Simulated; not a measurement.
The starting structures come from a database of crystals and need not be the phases stable at ambient conditions.

The first run of each system starts from parallel moments on all its atoms from V to Ni; any other order comes from its own run or couplings.

Data:

```
NiPt
1.0
    2.70994     0.00000     0.00000
    0.00000     2.70994     0.00000
    0.00000     0.00000     3.57832
Ni Pt
1 1
Direct
  0.50000   0.50000   0.50000
  0.00000   0.00000   0.00000
```

Space group of this cell: P4/mmm. The cell is taken as given; by PBEsol its mean pressure is -5.4 GPa.

Signs of the converged moments (0: under 0.4 μB), in the order of the atoms: + 0.

The collinear ferromagnetic order is imposed and was not compared with others. The moments are laid along axes of the conventional cell, in Cartesian components: c = (0.00, 0.00, 1.00); a = (1.00, 0.00, 0.00); a+b = (0.71, 0.71, 0.00). Mesh 18×18×14, Fermi-Dirac width 0.05 eV; energies are free energies at that width, and shape anisotropy is left out.

Task: Predict the easy direction and the energies of the other directions from the program with PBEsol with self-consistent spin-orbit coupling.

Result: Lowest: c. E(a) − E(c) = 0.85 meV a cell (5.2 MJ/m³); E(a+b) − E(c) = 0.85 meV a cell (5.2 MJ/m³).

Task: The magnetisation is 0.38 MA/m in the collinear run without spin-orbit coupling (1.08 μB a cell; 0.87 μB with the coupling). From the value without the coupling, give the anisotropy field and the hardness parameter κ = √(K/(μ₀M²)).

Result: With K ≈ 5.2 MJ/m³: μ₀H_a = 2K/M = 27 T and κ = 5.3, without thermal spin disorder. The smaller moment with spin-orbit coupling would raise both.
